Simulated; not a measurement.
Response to strain in CaS

The reference is CaS in the rock salt structure (space group Fm-3m, No. 225).

```
CELL_PARAMETERS angstrom
      0.00000     2.81660     2.81660
      2.81660     0.00000     2.81660
      2.81660     2.81660     0.00000
ATOMIC_POSITIONS crystal
  Ca 0.00000 0.00000 0.00000
  S  0.50000 0.50000 0.50000
```

Cartesian axes are those of the cell as printed.

Strains are applied to the cell and any free atomic positions relax; under biaxial strain the out-of-plane vector relaxes too.

Calculations: PBEsol (PAW, spin-orbit coupling left out).

```csv
"biaxial strain, plane normal [111], relaxed out of plane (%)",out-of-plane strain (%)
-2.5,1.82
-2.08,1.51
-1.67,1.21
-1.25,?
-0.83,0.60
-0.42,0.30
0,0.00
```

### Question
Fit ε⊥ = −νε + γε² (strains in %) to the rows shown and predict the withheld row.

### Answer
Least squares on the printed values gives ν = 0.72 (the biaxial Poisson response) and γ = 0.004 (largest residual 0.00 %); this predicts 0.90 %, and the run gives 0.91 %, in agreement.

No phonon test of stability was made.
